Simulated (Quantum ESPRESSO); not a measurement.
A self-consistent single point of CoSi (P2_13, 8 atoms in the cell) with Quantum ESPRESSO.

Level of theory: LDA (PZ), PSlibrary PAW (LDA) pseudopotentials (plane waves; Quantum ESPRESSO).

```
CoSi
1.0
    4.44098     0.00000     0.00000
    0.00000     4.44098     0.00000
    0.00000     0.00000     4.44098
Co Si
4 4
Direct
  0.85410   0.64590   0.35410
  0.64590   0.35410   0.85410
  0.35410   0.85410   0.64590
  0.14590   0.14590   0.14590
  0.15654   0.34346   0.65654
  0.34346   0.65654   0.15654
  0.65654   0.15654   0.34346
  0.84346   0.84346   0.84346
```

Reference input (self-consistent single point, DFT, PBE, plane waves, PSlibrary PAW (PBE) pseudopotentials): ecutwfc = 50 Ry; ecutrho = 300 Ry; occupations = smearing; smearing = gaussian; degauss = 0.0073499 Ry; potentials = {Co: Co.pbe-n-kjpaw_psl.1.0.0.UPF, Si: Si.pbe-n-kjpaw_psl.1.0.0.UPF}; K_POINTS = automatic 9 9 9 0 0 0; conv_thr = 1e-11 Ry; mixing_beta = 0.3. This run's input differs from it in these lines:

```diff
@@ -12,4 +12,4 @@
  ntyp = 2
- ecutwfc = 50
- ecutrho = 300
+ ecutwfc = 55
+ ecutrho = 330
  occupations = 'smearing'
@@ -23,4 +23,4 @@
 ATOMIC_SPECIES
-Co    58.9332  Co.pbe-n-kjpaw_psl.1.0.0.UPF
-Si    28.0850  Si.pbe-n-kjpaw_psl.1.0.0.UPF
+Co    58.9332  Co.pz-n-kjpaw_psl.1.0.0.UPF
+Si    28.0850  Si.pz-n-kjpaw_psl.1.0.0.UPF
 ATOMIC_POSITIONS crystal
```

Output (repeated stretches shortened):

```
     Self-consistent Calculation

     iteration #  1     ecut=    55.00 Ry     beta= 0.30

     negative rho (up, down):  1.186E+00 0.000E+00

     total energy              =    -807.87784057 Ry
     estimated scf accuracy    <       9.22208067 Ry

     iteration #  2     ecut=    55.00 Ry     beta= 0.30

     negative rho (up, down):  4.530E-01 0.000E+00

     total energy              =    -808.32338857 Ry
     estimated scf accuracy    <       7.99465617 Ry

     iteration #  3     ecut=    55.00 Ry     beta= 0.30

     negative rho (up, down):  4.522E-01 0.000E+00

     total energy              =    -808.44303263 Ry
     estimated scf accuracy    <       0.20562358 Ry

   [... 35 blocks of this kind left out ...]

     iteration # 39     ecut=    55.00 Ry     beta= 0.30

     total energy              =    -808.47383943 Ry
     estimated scf accuracy    <          2.4E-10 Ry

     iteration # 40     ecut=    55.00 Ry     beta= 0.30
     End of self-consistent calculation

     the Fermi energy is    13.8721 ev

!    total energy              =    -808.47383943 Ry
     estimated scf accuracy    <          6.6E-12 Ry
     smearing contrib. (-TS)   =      -0.00048548 Ry
     internal energy E=F+TS    =    -808.47335394 Ry

     convergence has been achieved in  40 iterations

     Forces acting on atoms (cartesian axes, Ry/au):

     atom    1 type  1   force =     0.00271210   -0.00271210    0.00271210
     atom    2 type  1   force =    -0.00271210    0.00271210    0.00271210
     atom    3 type  1   force =     0.00271210    0.00271210   -0.00271210
     atom    4 type  1   force =    -0.00271210   -0.00271210   -0.00271210
     atom    5 type  2   force =     0.00238762   -0.00238762    0.00238762
   [... lines left out ...]

     Total force =     0.012517     Total SCF correction =     0.000002

          total   stress  (Ry/bohr**3)                   (kbar)     P=     -138.41
  -0.00094091   0.00000000   0.00000000         -138.41        0.00        0.00
   0.00000000  -0.00094091   0.00000000            0.00     -138.41        0.00
   0.00000000   0.00000000  -0.00094091            0.00        0.00     -138.41

   JOB DONE.
```

The run converged in 40 iterations. Against the reference run the pressure goes from -2.16 to -13.84 GPa and the largest force goes from 0.052 to 0.121 eV/Å.

The starting cell comes from a database of computed structures (which also holds hypothetical and non-ambient phases and stackings), without a prior relaxation at this level. Its lattice was rescaled by a random factor within 2.5 % of one. Spin polarisation is off. With a pressure of about -14 GPa the cell is away from its equilibrium volume at this level.

Cost on one core of a shared machine: roughly 6 min.
